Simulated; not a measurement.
## What uniaxial strain ε_zz = +3.00 % does to BP

The reference is BP in the zinc blende structure (space group F-43m, No. 216; a = 4.5484 Å). Axes: x, y, z lie along the cube axes.

One thing is altered: the cell is stretched by 3.00 % along z with no lateral relaxation; the atoms relax in the strained cell.

Level of theory: PBE (PAW, spin-orbit coupling left out). k-mesh 12×12×12 (Γ-centred); smearing 0.05 eV (Fermi–Dirac).

```tsv
quantity	base	changed	shift
volume per atom	11.76 Å³	12.11 Å³	+0.35 Å³
space group	F-43m (No. 216)	I-4m2 (No. 119)	–
shortest interatomic distance	196.9 pm	198.9 pm	+2.0 pm
energy relative to the base (free energy F)	0 meV/atom	+11 meV/atom	+11 meV/atom
band gap	1.25 eV	1.07 eV	-0.18 eV
gap character	–	indirect, Γ → k = (0, 0.417, 0.417) in the run's primitive reciprocal basis	–
electron mass	1.3 mₑ along k, 0.23 mₑ across (off the special points)	1.3 mₑ along k, 0.23 mₑ across (off the special points)	–
valence-band top at Γ (three highest levels, from the VBM)	0.00, 0.00, 0.00 eV	0.00, 0.00, -0.29 eV	–
valley order (the lowest conduction-band minima on the path, energy above the VBM, named in the base's zone)	a point along ⟨100⟩, about 1.2 Å⁻¹ from Γ 1.25 eV	a point along [010], about 1.1 Å⁻¹ from Γ 1.08 eV; a point along [001], about 1.2 Å⁻¹ from Γ 1.44 eV	–
stress (xx, yy, zz, yz, xz, xy; compression positive)	–	(-1.87, -1.87, -9.84, 0.00, 0.00, 0.00) GPa	–
```

Final structure:

```
BP
1.0
    0.00000     2.27418     2.34241
    2.27418     0.00000     2.34241
    2.27418     2.27418     0.00000
B P
1 1
Direct
  0.00000   0.00000   0.00000
  0.25000   0.25000   0.25000
```

Effective masses come from finite differences of ±0.01 Å⁻¹. Along k means along the line from Γ to the band edge. No phonon test of stability was made. k-point labels follow each cell's own Brillouin zone.
